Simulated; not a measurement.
Three (110) junctions of the zinc blende or diamond type, all on the lattice of Ge.

Plane-wave PAW runs of the program at 420 eV without spin–orbit coupling: superlattices relaxed at PBE give the line-up of the potential, and HSE06 the edges of the strained bulks, on coarser meshes and at the points of PBE's edges. Conduction edges are the lowest valleys, and lattices are PBE's, which mostly lie over measured ones. Materials are held in the type named, stable or not, and perovskites are cubic and untilted by symmetry.

```tsv
junction	valence offset (eV)	conduction offset (eV)
InP less GaAs	-0.12	+0.15
MgSe less InP	-1.46	+0.71
```

Task: What does the direct junction give for MgSe less GaAs, and how well does transitivity hold?

Result: Valence -1.64 eV and conduction +0.80 eV. The two steps sum to -1.58 eV for the valence edge, so the direct junction departs by -0.06 eV. The bulk edges cancel in the sum, so the departure lies in the three line-ups (interface dipoles, layer thickness, mesh).
